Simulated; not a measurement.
An input (r2SCAN/PAW, no spin-orbit coupling):

Input:
```yaml
crystal:
  lattice:
    - [0.0350040589, 2.4478362886, 2.4478362886]
    - [2.4478362886, 0.0350040589, 2.4478362886]
    - [2.4828403475, 2.4828403475, 0]
  atoms:
    - { symbol: Y, position: [0, 0, 0] }
    - { symbol: N, position: [0.5, 0.5, 0.5] }
basis: { ecutwfc: 500, ecutrho_ratio: 4, xc_grid: 4, fft_grid_basis: typed }
kpoints: { mp_grid: { grid: [12, 12, 12] } }
hamiltonian:
  xc: r2scan
  dispersion: none
  pseudopotentials: { kind: paw }
scf: { occupations: { method: fermi_dirac, width: 0.05 }, convergence: { dr2_threshold: 0.0000000002 } }
relax: { f_tol: 0.005, max_steps: 50 }
output: { forces: true, stress: true }
checkpoint: { write: state.ck, write_every: 1000 }
```

Task: Which symmetry and how many k-points will the program report, and about how many plane waves at Γ?

Result: Space group Immm (ITA 71) with 8 operations, k-points 280 of 1728, and 729 plane waves at Γ.

The cells carry an imposed strain or load. Stability against distortions was not tested. The cell was made from YN in the rock salt structure (space group Fm-3m, No. 225) by this change: tensor shear ε_xy = +1.43 %.
